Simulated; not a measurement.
Band offsets of InP less GaAs at a (111) junction, both in the zinc blende type on the lattice of GaAs, plain interfaces, from a 15/3 superlattice relaxed at PBE. Every level ran on that geometry; hybrids on coarser meshes.

Values marked by level come from PBE (plane waves to 420 eV, PAW); r2SCAN (plane waves to 500 eV, PAW); HSE06 (plane waves to 420 eV, PAW); HSE06 with spin-orbit coupling (plane waves to 420 eV, PAW). Geometries and values that name no level are of the first. Values not marked SOC have no spin–orbit coupling; PBE gaps are too small against experiment. Its k-point mesh 9×9×1, Fermi–Dirac width 0.01 eV. HSE06 ran on meshes of its own (6×6×2, 6×6×1); its edges and gaps are taken over the mesh and over extra points off it, mostly where PBE has its edges.

```
level      valence offset (eV)  conduction offset (eV)  alignment
---------  -------------------  ----------------------  ---------
r2SCAN                    0.00                   +0.29          –
HSE06                      [?]                     [?]          –
HSE06+SOC                  [?]                     [?]        [?]
```

Question: Fill in the missing entries.

Answer: 
- HSE06, valence offset (eV): -0.04
- HSE06, conduction offset (eV): +0.21
- HSE06+SOC, valence offset (eV): -0.12
- HSE06+SOC, conduction offset (eV): +0.21
- HSE06+SOC, alignment: type I
